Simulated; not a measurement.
# Short convergence ladders for Be (P6_3/mmc, 2 atoms in the cell)

```yaml
crystal:
  lattice:
    - [1.13928, -1.97328, 0.00000]
    - [1.13928, 1.97328, 0.00000]
    - [0.00000, 0.00000, 3.56210]
  atoms:
    - { symbol: Be, position: [0.33333, 0.66667, 0.25000] }
    - { symbol: Be, position: [0.66667, 0.33333, 0.75000] }
```

Base method: PBE (plane waves, PAW).

Base settings: basis.ecutwfc = 30.9 Ry; kpoints.mp_grid.grid = 16 16 9; hamiltonian.xc = pbe; hamiltonian.pseudopotentials = {kind: paw} (the program's default PAW files); scf.occupations.method = fermi_dirac; scf.occupations.width = 0.0073 Ry.

The count of work is k-points × plane waves × bands × iterations; it is no time. 

**Zone-centre phonons against the cutoff**

In this ladder: phonons.method = dfpt.

The mesh stays at the base's, so the ladder's end is converged at best in this setting alone.

Frequencies are those of the unrelaxed cell, without the LO-TO term of polar crystals.

Only quantities that move along the ladder and can be compared are tabulated.

```csv
basis.ecutwfc,highest zone-centre frequency (cm⁻¹)
15.4 Ry,673.3
18.4 Ry,683.5
21.7 Ry,690.0
26.1 Ry,687.2
37.1 Ry,686.9
46.3 Ry,686.9
```

Coarsest basis.ecutwfc that holds the highest zone-centre frequency within 10 cm⁻¹ of the last step, with all finer ones: 18.4 Ry; the step before is off by 14 cm⁻¹.

**The q mesh of the phonons**

In this ladder: kpoints.mp_grid.grid = 12 12 12; phonons.method = dfpt.

Only quantities that move along the ladder and can be compared are tabulated.

Thermal sums run over frequencies interpolated from this q mesh.

```csv
phonons.qmesh,zero-point energy (meV/atom),vibrational free energy at 300 K (meV/atom)
1 1 1,69.18,51.88
2 2 2,92.48,83.40
3 3 3,92.28,83.26
4 4 4,92.33,83.20
6 6 6,92.39,83.28
```

Coarsest phonons.qmesh that holds the zero-point energy within 0.5 meV/atom of the last step, with all finer ones: 2 2 2; the step before is off by 23 meV/atom.

Coarsest phonons.qmesh that holds the vibrational free energy at 300 K within 2 meV/atom of the last step, with all finer ones: 2 2 2; the step before is off by 31 meV/atom.

**The size of a vacancy's supercell**

On Be (P6_3/mmc, 2 atoms in the cell), and larger cells.

Steps: 1 x 1 x 1 supercell, one Be atom taken out, nothing relaxed; 2 x 1 x 1 supercell, one Be atom taken out, nothing relaxed; and so on, with the mesh thinned in proportion.

Only quantities that move along the ladder and can be compared are tabulated.

| atoms | unrelaxed vacancy energy (eV) | count of work / last |
|---|---|---|
| 2 | 0.763 | 0.0068 |
| 4 | 1.206 | 0.025 |
| 8 | 1.586 | 0.024 |
| 16 | 1.446 | 0.058 |
| 24 | 1.222 | 0.34 |
| 36 | 0.980 | 0.21 |
| 54 | 0.880 | 0.31 |
| 128 | 1.198 | 1.0 |

Smallest size that holds the unrelaxed vacancy energy within 0.1 eV: not settled: the last two steps still differ by 0.32 eV, over half the tolerance, so the ladder does not show it.

On the base run: the starting cell has typed, rounded lattice constants, without a prior relaxation at this level. Its lattice was rescaled by up to half a per cent.

Keys are those of the program.
